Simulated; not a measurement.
## The (110) surface of bcc Ta in its 1x1 cell, outermost plane spacing 2.35 Å in the ideal cut

The numbers are results of PBE (plane waves to 420 eV, PAW), not measurements.

Model: 8-atom slab, 16.4 Å thick at the start, 14x14x1 mesh, Fermi-Dirac 0.1 eV, dipole correction, all atoms relaxed; symmetry of the start imposed; no spin, no spin-orbit, no U.

```json
{
  "surface energy (mean of both faces)": "2.37 J/m²",
  "surface_energy_before_relaxation": "2.43 J/m²",
  "work_function_of_the_top_face": "4.73 eV",
  "energy_released_by_relaxation": "0.052 eV",
  "cost": "very roughly 4 core-minutes"
}
```
